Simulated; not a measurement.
**Worked example: self-consistent single point of LaSF (P4/nmm, 6 atoms in the cell) in the unnamed code**

Method: LDA (PW92), default PAW files made with PBE (plane waves; the unnamed code).

Input:

Unnamed-code input:
```yaml
crystal:
  lattice:
    - [4.02842700, 0.00000000, 0.00000000]
    - [0.00000000, 4.02842700, 0.00000000]
    - [0.00000000, 0.00000000, 6.92796600]
  atoms:
    - { symbol: La, position_ang: [0.00000000, 2.01421350, 5.33432598] }
    - { symbol: La, position_ang: [2.01421350, 0.00000000, 1.59364002] }
    - { symbol: S, position_ang: [2.01421350, 0.00000000, 4.51204570] }
    - { symbol: S, position_ang: [0.00000000, 2.01421350, 2.41592030] }
    - { symbol: F, position_ang: [2.01421350, 2.01421350, 0.00000000] }
    - { symbol: F, position_ang: [0.00000000, 0.00000000, 0.00000000] }
basis:
  ecutwfc: 420.0
kpoints:
  mp_grid: { grid: [6, 6, 4] }
hamiltonian:
  xc: lda
  pseudopotentials: { kind: paw }
scf:
  occupations: { method: fixed }
output:
  forces: true
  eigenvalues: true
  stress: true
```

Output (repeated stretches shortened):

```
WARN dft: RAYON_NUM_THREADS=1 ignored (pool sized by the plan → 1); use --threads N
Pseudopotentials: kind: paw
Pseudopotential: La, paw, valence charge 11
Pseudopotential: S, paw, valence charge 6
Pseudopotential: F, paw, valence charge 7
Crystal: 6 atoms, lattice volume = 112.429 Å³
Basis set: ecut = 420 eV, 2167 PW (Γ)
Bands: 30, of which v1, the nominal top of the filled ones, is band 24 counted from 1 (23 counted from 0)
Symmetry: 16 space group operations
Space group: P4/nmm (ITA 129), of the structure as read, at distance tolerance 4.8e-5 Å
k-points: 30 of 144
PAW frozen core: La, regenerated for the run's functional, and the local potential with it
PAW frozen core: S, regenerated for the run's functional, and the local potential with it
PAW frozen core: F, regenerated for the run's functional, and the local potential with it
Initial density: superposition of atomic densities (neutral atoms: chi_scale 0, normalization atom), corrected by the library's trained network
Initial wavefunctions: pseudopotential atomic-orbital guess
Eigensolver: davidson
Functional: x = slater, c = lda
SCF iter   1: F=—  HF=-15492.397601 eV  |F-HF|=—  |Δ(HF+E_count)|=         —  Δρ=1.34e-2  dr2=1.62e-1  ethr=1.77e-3  ⟨swp⟩=5.0  Hψ=3637  notcnv=0  defer=61
all-band conjugate gradients solve this SCF's bands
preconditioner: auto → Resta (q_TF=auto, 2.367 Å⁻¹)
SCF iter   2: F=—  HF=-15492.359825 eV  |F-HF|=—  |Δ(HF+E_count)|=   3.78e-2  Δρ=4.51e-3  dr2=1.21e-2  ethr=3.38e-4  ⟨swp⟩=3.2  Hψ=2038  notcnv=0  defer=101
SCF iter   3: F=—  HF=-15492.357783 eV  |F-HF|=—  |Δ(HF+E_count)|=   2.04e-3  Δρ=1.94e-3  dr2=2.83e-3  ethr=2.53e-5  ⟨swp⟩=2.5  Hψ=1638  notcnv=0  defer=119
SCF iter   4: F=—  HF=-15492.357501 eV  |F-HF|=—  |Δ(HF+E_count)|=   2.82e-4  Δρ=8.44e-4  dr2=8.05e-4  ethr=5.91e-6  ⟨swp⟩=2.4  Hψ=1384  notcnv=0  defer=120
SCF iter   5: F=—  HF=-15492.357374 eV  |F-HF|=—  |Δ(HF+E_count)|=   1.27e-4  Δρ=1.53e-4  dr2=3.35e-5  ethr=1.68e-6  ⟨swp⟩=2.7  Hψ=1174  notcnv=0  defer=120
SCF iter   6: F=—  HF=-15492.357370 eV  |F-HF|=—  |Δ(HF+E_count)|=   4.65e-6  Δρ=1.74e-5  dr2=5.98e-7  ethr=6.97e-8  ⟨swp⟩=2.2  Hψ=1531  notcnv=0  defer=74
SCF iter   7: F=-15492.357370 eV  HF=-15492.357370 eV  |F-HF|=4.25e-9  |Δ(HF+E_count)|=   9.53e-8  Δρ=2.98e-6  dr2=1.30e-8  ethr=2.08e-10  ⟨swp⟩=12.3  Hψ=4953  notcnv=0
SCF 1 converged in 7 iterations: F = -15492.357370 eV  dr2 = 1.30e-8
SCF converged after 7 iterations
Free energy (F): -15492.357370 eV
Harris-Foulkes:  -15492.357370 eV  (|F-HF|=4.25e-9)
Internal energy: -15492.357370 eV  (E = F + TS)
E sigma→0 (E₀):  -15492.357370 eV
Fermi energy:    9.177705 eV
--- Per-component energies (eV) ---
  E_band       = -80.268935
  E_kinetic    = 1008.772897
  E_local      = -2116.258631  (includes V_loc(G=0)·N_el)
  E_nonlocal   = 410.096628
  E_hartree    = 786.682001
  E_xc         = -627.529290
  E_vxc        = -675.217217  (∫ρ·V_xc dr)
  E_paw        = -12001.703433  (= ΣΔE_a)
  E_vpaw       = -281.030272  (= ΣTr[D̂ρ^β])
  E_aug_tail   = 0.004062  (compensation charges beyond the density's cutoff)
  E_ewald      = -2953.599934
  E_core_change = 1.178331  (= ΣΔE_core)
  E_smearing   = -0.000000  (= −TS)
  E_closure    = -0.000000  (closes the sum)
  Σ components = -15492.357370   (vs F -15492.357370, Δ=0.00e0)
--- Forces (eV/Å), atoms counted from 1 ---
  atom   1  La     0.00000000     0.00000000     0.15272550
  atom   2  La     0.00000000     0.00000000    -0.15272550
  atom   3  S      0.00000000     0.00000000    -0.00918312
  atom   4  S      0.00000000     0.00000000     0.00918312
  atom   5  F      0.00000000     0.00000000     0.00000000
  atom   6  F      0.00000000     0.00000000    -0.00000000
  max |Σ_I F_I| component: 1.21e-17 eV/Å
--- Stress (GPa, compression-positive) ---
       -4.346777       0.000000       0.000000
        0.000000      -4.346777       0.000000
        0.000000       0.000000      -4.380599
  P = ⅓ Tr σ = -4.3581 GPa (-43.581 kbar)
  The stress holds the Pulay correction. Without it, at fixed plane waves, as pw.x and ABINIT print it: P = -4.6557 GPa
--- Band table (eV; the first three rows and the last of 30) ---
  k-point 0: bands = ["-22.3315", "-22.2403", "-14.1594", "-13.7272", "-5.9334", "-5.9334", "-5.9304", "-5.8318", "-5.7523", "-5.7523", "-1.6907", "-1.5507", "3.4767", "3.4767", "3.6262", "3.7993", "4.6948", "4.6948", "6.9333", "7.8915", "7.8915", [...]
  k-point 1: bands = ["-22.3262", "-22.2458", "-14.1586", "-13.7272", "-6.1025", "-5.9186", "-5.9186", "-5.7681", "-5.7681", "-5.6462", "-1.7516", "-1.4918", "3.4870", "3.4870", "3.6217", "3.8013", "4.6780", "4.6780", "6.9526", "7.9494", "7.9494", [...]
  k-point 2: bands = ["-22.3201", "-22.2521", "-14.1578", "-13.7272", "-6.1872", "-5.8998", "-5.8998", "-5.7879", "-5.7879", "-5.5478", "-1.7966", "-1.4485", "3.4979", "3.4979", "3.6181", "3.7994", "4.6611", "4.6611", "7.0111", "8.0141", "8.0141", [...]
  k-point 29: bands = ["-22.1955", "-22.1955", "-14.0715", "-14.0715", "-6.2714", "-6.2714", "-6.0474", "-6.0474", "-5.8230", "-5.8230", "-1.5514", "-1.5514", "3.2976", "3.2976", "4.2113", "4.2113", "4.8226", "4.8226", "6.7215", "6.7215", "8.1181", [...]
```

The run converged in 7 iterations.

The starting cell comes from a database of computed structures (which also holds hypothetical and non-ambient phases and stackings), without a prior relaxation at this level. Its lattice was rescaled by up to half a per cent. With a pressure of about -4 GPa the cell is away from its equilibrium volume at this level. The unnamed code's pressure includes its estimate of the finite-basis (Pulay) stress.
